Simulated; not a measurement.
Base system: BeS in the zinc blende structure (space group F-43m, No. 216; a = 4.838 Å).

Structures relaxed with the program, PBEsol, PAW, cutoff 420 eV, no SOC.

Base:

Simulated powder pattern, Cu Kα, λ = 1.54184 Å (kinematic, ideal powder, no thermal factors, no anomalous dispersion; the 8 strongest lines at most, above 2 %, up to 2θ = 90°):

```
2θ (°)  I/Imax (%)    hkl
------  ----------  -----
32.04          100  (111)
37.17           30  (200)
53.58           40  (220)
63.81           34  (311)
67.01          6.1  (222)
79.19          6.4  (400)
87.99           15  (331)
```

Modification: hydrostatic tension (pressure −2 GPa).

After the change:

Simulated powder pattern, Cu Kα, λ = 1.54184 Å (kinematic, ideal powder, no thermal factors, no anomalous dispersion; the 8 strongest lines at most, above 2 %, up to 2θ = 90°):

```csv
2θ (°),I/Imax (%),hkl
31.81,100,(111)
36.90,30,(200)
53.17,40,(220)
63.30,34,(311)
66.47,6.1,(222)
78.52,6.3,(400)
87.21,15,(331)
```

The indices refer to the base's conventional cell; one index is shown for lines that coincide.

Load acts through the strain it causes; cell and atoms are relaxed under it. Whether these cells are dynamically stable was not tested.
